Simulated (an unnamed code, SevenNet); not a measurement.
K2PtCl4 (P4/mmm, No. 123; start mp-22934): properties by level of theory

```tsv
level (code)	lattice parameter a (Å)	lattice parameter c (Å)
SevenNet-0 (SevenNet)	___	___
SevenNet-l3i5 (SevenNet)	___	4.225
PBEsol (unnamed code)	___	___
```

Question: Complete the blanks.

Answer: 
- SevenNet-0 (SevenNet), lattice parameter a (Å): 7.204
- SevenNet-0 (SevenNet), lattice parameter c (Å): 4.178
- SevenNet-l3i5 (SevenNet), lattice parameter a (Å): 7.171
- PBEsol (unnamed code), lattice parameter a (Å): 6.957
- PBEsol (unnamed code), lattice parameter c (Å): 4.130

Caveats: the relaxation could not lower the start's symmetry, so the cell can be a saddle point above a distorted one (SevenNet-0, SevenNet-l3i5, PBEsol). The unnamed code's density-functional and Hartree–Fock values are scalar-relativistic unless marked +SOC, with PAW data made under PBE.

Computed values are for the static lattice.

A start named mp-… is a Materials Project structure, which can be a computed phase never made.
